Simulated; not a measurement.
Be on the Si site + 1 H in silicon

Method: PBE, PAW (plane waves to 420 eV). The supercell holds 64 host sites (2×2×2 repeats of the unit cell), with a 2×2×2 shifted k-point sampling for the final energies. Sites at the start: the Si site; H antibonding at the dopant. In all three charge states H ends in a bent bridge between Be and one neighbouring Si (Be–H 1.46 Å, Si–H about 1.57 Å), no longer at the antibonding site. Charged cells carry a point-charge image correction with potential alignment at far atoms. Dielectric constants: PBE linear response of the host. Host gap at this level: 0.61 eV. A cell of this size leaves errors of a few tenths of an eV. The semilocal functional narrows the gap, so deep levels can fall outside it. Spin–orbit coupling is left out. Each state is the lowest found from its start.

Formation energies E_f are given with the Fermi level at the valence-band maximum. Chemical conditions: host crystal and elements as references (Δμ(Si) = 0.00 eV, Δμ(H) = 0.00 eV, Δμ(Be) = 0.00 eV; H taken from its element, since no compound that bounds it was computed at this level; Be taken from its element, since no compound that bounds it was computed at this level; only phases computed here count, gases as isolated molecules at 0 K). Reference phases: Be: hcp Be, H: H2 molecule in a box, Si: silicon.

```
charge         moment (μB)  point group  largest move off a lattice site (Å)  image correction with alignment (eV)  E_f, host crystal and elements as references (eV)
------  ------------------  -----------  -----------------------------------  ------------------------------------  -------------------------------------------------
+1†     not spin-polarised            –                                 0.17                                 -0.04                                                  –
0†                quenched            –                                 0.15                                  0.00                                               1.77
−1      not spin-polarised      near Cs                                 0.16                                  0.20                                               1.76
```

† Not settled in this cell, so no level is given: charge +1: a level filled in part, carriers not clearly localised, level within 0.1 eV of a band edge or past it; charge 0: a level filled in part, carriers not clearly localised, level within 0.1 eV of a band edge or past it.

Point groups are those of the whole cell at tolerances of 0.03 and 0.1 Å ("near" where only the looser one holds); none is given for unsettled states.

Starting moments that weren't kept: charge 0 began with 1 μB and ended with 0.0.

No other site or start that was run ended lower by more than 0.1 eV.
